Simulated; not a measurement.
Consider SnSe₂ in the CdI2 type structure (space group P-3m1, No. 164; a = 3.8403 Å, c = 6.0040 Å; layered, stacked along the Cartesian z axis).

(Cell as relaxed with PBE-D3(BJ).)

Levels (PAW, earlier PAW set): PBE-D3(BJ) (420 eV, no spin-orbit coupling); PBEsol-D3(BJ) (420 eV, scalar-relativistic without spin-orbit coupling).

Each level relaxes its own structure.

| base | PBE-D3(BJ) | PBEsol-D3(BJ) |
|---|---|---|
| volume per atom | 25.56 Å³ | 23.86 Å³ |
| lattice parameter a | 3.840 Å | 3.794 Å |
| band gap | 0.36 eV | zero |

One thing is altered: Hg takes the place of Sn on all its sites, then cell and atoms are relaxed.

```csv
quantity,PBE-D3(BJ),PBEsol-D3(BJ)
c/a ratio,1.207,1.200
shortest interatomic distance,2.781 Å,2.735 Å
band gap,zero,zero
```

PBE-D3(BJ)'s c/a ratio lies 0.007 above PBEsol-D3(BJ)'s; PBE-D3(BJ)'s shortest interatomic distance lies 0.046 Å above PBEsol-D3(BJ)'s (1.7 %); the two agree on the band gap. Neither level is exact; PBEsol-D3(BJ) is the comparison here, not a measurement.

Stability against distortions was not tested. As relaxed here, HgSe2 is a hypothetical phase, not in the database extracts checked. All final runs are without spin polarisation. HgSe2 changed shape or symmetry markedly on relaxing and may have left the parent's structure type. Gaps under 0.05 eV, about the width of the smearing, are given as zero. A zero or small gap of SnSe2 can be the functional's error rather than a property of the material.
